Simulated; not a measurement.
Adsorption energy and surface dipole of H2 on monolayer 1H MoS2, one in a 3x3 cell, started at the site 'bridge S-S (span 3.2 Å)', worked from the runs' numbers; total energies count from the potentials' own zero.

Host crystal: monolayer 1H MoS2, with a band gap (PBE, scalar-relativistic without spin-orbit coupling).

Level of theory: PBE with D3(BJ) dispersion (plane waves to 420 eV, PAW).

Slab: 29 atoms; k 2x2x1, smearing 0.01 eV, dipole-corrected; 1 atoms held, the rest relaxed; no symmetry held; no spin, no spin-orbit, no U. At the end no host atom lies within bonding distance. In D3-corrected PBE it is, or lies within 0.03 eV of, the lowest of the starts that converged.

| quantity | value |
|---|---|
| slab with the adsorbate | -60905.607 eV |
| clean slab, same cell and mesh | -60873.796 eV |
| reference, H2(g) | -31.747 eV |
| area of the cell | 79.05 Å² |
| change of the step from the bottom to the top vacuum level | -0.007 eV |

Question: What is the adsorption energy against this reference?

Answer: E(slab + adsorbate) − E(slab) − E(reference) = -0.06 eV, so in this state the adsorbate is more stable than in the reference, at a coverage of 1.27 a nm².
